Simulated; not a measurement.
A self-consistent single point of a (111) slab of PtAl2 (cut from a parent of space group no. 225; 9 atoms in the cell) with the unnamed code.

Method: PBE (plane waves, PAW; the unnamed code).

```
CELL_PARAMETERS angstrom
      4.19154     0.00000     0.00000
      2.09577     3.62998     0.00000
      0.00000     0.00000    22.55599
ATOMIC_POSITIONS crystal
  Al 0.66667 0.66667 0.31034
  Al 0.33333 0.33333 0.38620
  Al 0.00000 0.00000 0.46207
  Al 0.66667 0.66667 0.53793
  Al 0.33333 0.33333 0.61380
  Al 0.00000 0.00000 0.68966
  Pt 0.00000 0.00000 0.34827
  Pt 0.33333 0.33333 0.50000
  Pt 0.66667 0.66667 0.65173
```

Reference input (self-consistent single point, DFT, PBE, plane waves, default PAW files): basis.ecutwfc = 30.9 Ry; kpoints.mp_grid.grid = 8 8 1; hamiltonian.xc = pbe; hamiltonian.pseudopotentials = {kind: paw} (the program's default PAW files); scf.occupations.method = gaussian; scf.occupations.width = 0.0073 Ry. This run's input differs from it in these lines:

Unnamed-code input:
```diff
@@ -19,3 +19,3 @@
 kpoints:
-  mp_grid: { grid: [8, 8, 1] }
+  mp_grid: { grid: [7, 7, 1] }
 hamiltonian:
```

Output (repeated stretches shortened):

```
SCF iter   1: F=—  HF=-40799.664892 eV  |F-HF|=—  |Δ(HF+E_count)|=         —  Δρ=2.69e-3  dr2=8.06e-2  ethr=1.77e-3  ⟨swp⟩=10.8  Hψ=1821  notcnv=0
all-band conjugate gradients solve this SCF's bands
preconditioner: auto → LDOS
SCF iter   2: F=—  HF=-40799.669662 eV  |F-HF|=—  |Δ(HF+E_count)|=   4.77e-3  Δρ=2.70e-3  dr2=3.21e-2  ethr=1.12e-4  ⟨swp⟩=2.2  Hψ=683  notcnv=0  defer=24
   [... lines left out ...]
SCF iter   4: F=—  HF=-40799.663486 eV  |F-HF|=—  |Δ(HF+E_count)|=   6.11e-4  Δρ=1.33e-4  dr2=1.06e-4  ethr=4.82e-6  ⟨swp⟩=2.4  Hψ=512  notcnv=0  defer=24
SCF iter   5: F=—  HF=-40799.663512 eV  |F-HF|=—  |Δ(HF+E_count)|=   2.61e-5  Δρ=3.75e-5  dr2=5.28e-6  ethr=1.47e-7  ⟨swp⟩=2.1  Hψ=589  notcnv=0  defer=24
SCF iter   6: F=—  HF=-40799.663135 eV  |F-HF|=—  |Δ(HF+E_count)|=   3.78e-4  Δρ=1.05e-5  dr2=5.23e-7  ethr=7.33e-9  ⟨swp⟩=2.2  Hψ=586  notcnv=0  defer=24
SCF iter   7: F=-40799.663135 eV  HF=-40799.663135 eV  |F-HF|=1.80e-8  |Δ(HF+E_count)|=   5.80e-7  Δρ=2.27e-6  dr2=9.09e-8  ethr=1.39e-10  ⟨swp⟩=17.5  Hψ=1906  notcnv=0
SCF 1 converged in 7 iterations: F = -40799.663135 eV  dr2 = 9.09e-8
Free energy (F): -40799.663135 eV
Internal energy: -40799.641729 eV  (E = F + TS)
E sigma→0 (E₀):  -40799.652432 eV
Entropy (-TS):   -0.021406 eV (-2.378 meV/atom)
Fermi energy:    2.942871 eV
--- Forces (eV/Å), atoms counted from 1 ---
  atom   1  Al     0.00000000     0.00000000     0.67893439
  atom   2  Al    -0.00000000    -0.00000000    -0.24488699
  atom   3  Al     0.00000000     0.00000000    -0.13699561
  atom   4  Al    -0.00000000    -0.00000000     0.13699561
  atom   5  Al     0.00000000     0.00000000     0.24488699
  atom   6  Al    -0.00000000    -0.00000000    -0.67893439
  atom   7  Pt    -0.00000000    -0.00000000    -0.23064727
  atom   8  Pt     0.00000000     0.00000000     0.00000000
  atom   9  Pt     0.00000000     0.00000000     0.23064727
--- Stress (GPa, compression-positive) ---
       -0.617996       0.000000       0.000000
       -0.000000      -0.617996      -0.000000
        0.000000      -0.000000      -1.278485
  P = ⅓ Tr σ = -0.8382 GPa (-8.382 kbar)
  The stress holds the Pulay correction. Without it, at fixed plane waves, as pw.x and ABINIT print it: P = -0.8635 GPa
```

The run converged in 7 iterations. Against the reference run the free energy goes down by 2.5 meV/atom and the largest force goes from 0.613 to 0.679 eV/Å.

The starting cell has typed, rounded lattice constants, without a prior relaxation at this level. The slab is cut from that crystal, and its faces are unrelaxed. Its lattice was rescaled by up to half a per cent. Spin-orbit coupling is off. Spin polarisation is off.
